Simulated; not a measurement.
# PBE against PBEsol: Te, Te → W

The reference is Te (space group P3_121, No. 152; a = 4.521 Å, c = 5.955 Å; made of chains).

(Cell as relaxed with PBE.)

Levels (PAW, earlier PAW set): PBE (420 eV, no spin-orbit coupling); PBEsol (420 eV, spin-orbit coupling left out).

Each level relaxes its own structure.

```
base                      PBE    PBEsol
-------------------  --------  --------
volume per atom      35.14 Å³  32.04 Å³
lattice parameter a   4.521 Å   4.317 Å
band gap              0.23 eV      zero
```

The change: full substitution Te → W, then cell and atoms are relaxed.

| quantity | PBE | PBEsol |
|---|---|---|
| space group | R-3m (No. 166) | ? |
| volume per atom | 16.57 Å³ | ? |
| band gap | zero | ? |

Q: What does PBEsol give?

A: 
- space group, PBEsol: R-3m (No. 166)
- volume per atom, PBEsol: 16.10 Å³
- band gap, PBEsol: zero

PBE's volume per atom lies 0.47 Å³ above PBEsol's (2.9 %); the two agree on the space group and band gap. Neither level is exact; PBEsol is the comparison here, not a measurement.

Spin-orbit coupling, missing from the scalar runs, can matter with Te. Stability against distortions was not tested. As relaxed here, W is a hypothetical phase, not in the database extracts checked. The final runs are not spin-polarised. No dispersion term is included, though the crystal is made of layers, chains or molecules, so its spacings can come out too wide. The zero or small gap of Te can change with the level of theory.
